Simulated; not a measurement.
Here is the system:

```
CELL_PARAMETERS angstrom
      0.00000     2.23767     2.27055
      2.23767     0.00000     2.27055
      2.23767     2.23767     0.00000
ATOMIC_POSITIONS crystal
  B  0.00000 0.00000 0.00000
  P  0.25000 0.25000 0.25000
```

All values below come from PBE with spin-orbit coupling, rigid bands (plane waves, PAW). Condition of this run: biaxial stress in (001) of 4 GPa (compression positive) (the target of the relaxation). How the cell was made: cell and atoms relaxed with PBEsol, then loaded as said.

Question: What conductivity effective mass do dilute holes have at 300 K?

Answer: 0.42 (x), 0.42 (y), 0.33 (z) mₑ.

Question: What conductivity effective mass do dilute electrons have at 300 K?

Answer: 0.41 (x), 0.41 (y), 0.24 (z) mₑ.

Question: And the band gap?

Answer: 1.08 eV at this level; semilocal functionals usually fall short of the measured gap.

Rigid bands, one relaxation time for all states, no polarons. Geometry: cell and atoms relaxed with PBEsol.
